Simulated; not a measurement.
## Computed paths: interstitial Li in CaCl2 (Pnnm), charge state +1

Defect migration in CaCl2 (Pnnm): interstitial Li, charge state +1. All values below come from PBE, PAW (plane waves to 420 eV).

Settings: 72 host sites, the relaxed PBE lattice, the Γ point alone, smearing 0.01 eV, spin-restricted, no image-charge correction. No zero-point or tunnelling terms. The charge state is imposed; whether it is stable for some Fermi level was not computed. Sites that were not tried may lie lower.

Barriers: single points on a 2×2×2 k-point mesh shifted by half a step at the bands' geometries.

```
Route                         Start site over the lowest site run (eV)  Hop (Å)  Forward barrier (eV)  Backward barrier (eV)  Neighbours at the start                                        Neighbours at the saddle                        Saddle order  Forward, on the band's own sampling (eV)
----------------------------  ----------------------------------------  -------  --------------------  ---------------------  -----------------------  --------------------------------------------------------------  ----------------------------------  ----------------------------------------
a direct jump of one Li atom                                      0.00     1.93                  0.06                   0.06           4 Cl at 2.39 Å                      2 Cl at 2.39, 2 Cl at 2.78, 2 Cl at 2.81 Å  not checked, on a symmetry element                                      0.06
a direct jump of one Li atom                                      0.00     2.28                  0.08                   0.08           4 Cl at 2.39 Å  2 Cl at 2.39, Cl at 2.72, Cl at 2.74, Cl at 2.87, Cl at 2.90 Å  not checked, on a symmetry element                                      0.08
```

Paths come from nudged elastic bands with a climbing image.  A band can be held on a symmetry element, so unchecked saddle points there may be too high.
